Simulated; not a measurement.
The parent structure is AgCl in the rock salt structure (space group Fm-3m, No. 225).

```
AgCl
1.0
    0.00000     2.80575     2.80575
    2.80575     0.00000     2.80575
    2.80575     2.80575     0.00000
Ag Cl
1 1
Direct
  0.00000   0.00000   0.00000
  0.50000   0.50000   0.50000
```

Cartesian axes are those of the cell as printed.

Computed with plane-wave PAW DFT at the PBE level (unnamed code 420 eV), no SOC.

Strains are applied to the cell and any free atomic positions relax; under biaxial strain the out-of-plane vector relaxes too.

One change was made to it. Results:

```tsv
quantity	base	after
smallest direct gap	2.88 eV	2.91 eV
electron mass	0.27 mₑ (at Γ)	0.28 mₑ out of plane, 0.26 mₑ in plane (at Γ)
```

Name the change that was made.
A. biaxial strain −3.00 %, plane normal [001], relaxed out of plane
B. biaxial strain −1.00 %, plane normal [001], relaxed out of plane
C. biaxial strain +1.50 %, plane normal [001], relaxed out of plane

B, biaxial strain −1.00 %, plane normal [001], relaxed out of plane. For comparison, the electron mass in the other runs: biaxial strain −3.00 %, plane normal [001], relaxed out of plane gives 0.31 mₑ out of plane, 0.26 mₑ in plane (at Γ); biaxial strain +1.50 %, plane normal [001], relaxed out of plane gives 0.26 mₑ out of plane, 0.28 mₑ in plane (at Γ).

Effective masses come from finite differences of ±0.01 Å⁻¹. Whether these cells are dynamically stable was not tested.
